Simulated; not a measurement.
**C on the 1x1 (110) surface of bcc W, one in a 2x2 cell, started at the site 'bridge W-W (span 3.2 Å)'**

Method: PBE (plane waves to 420 eV, PAW).

Slab: 17 atoms, 6.6 Å thick at the start under the adsorbate (thin: gaps and levels are the slab's own); k 6x6x1, smearing 0.1 eV, dipole-corrected; 8 atoms held, the rest relaxed; start symmetry kept, larger cells not searched; no spin, no spin-orbit, no U, no dispersion correction. At the end it is bonded to 4 W. In PBE it is, or lies within 0.03 eV of, the lowest of the starts that converged.

```json
{
 "adsorption_energy_against_an_atom_of_graphite": "-0.21 eV",
 "work_function_of_the_top_face": "5.16 eV",
 "change_of_the_work_function": "0.34 eV",
 "change_of_the_step_from_the_bottom_to_the_top_vacuum_level_against_the_clean_slab": "0.38 eV",
 "energy_released_by_relaxation": "2.73 eV",
 "height of the binding atom over the mean of the host atoms within 0.3 Å of the top one": "102.3 pm",
 "nearest_host_atoms_of_the_binding_atom": "W at 2.00 Å, W at 2.00 Å, W at 2.38 Å",
 "largest_move_of_a_host_atom": "0.11 Å",
 "cost": "about 10 core-minutes (a rough figure)"
}
```

A negative adsorption energy means that the adsorbate is more stable on the surface than in its reference.
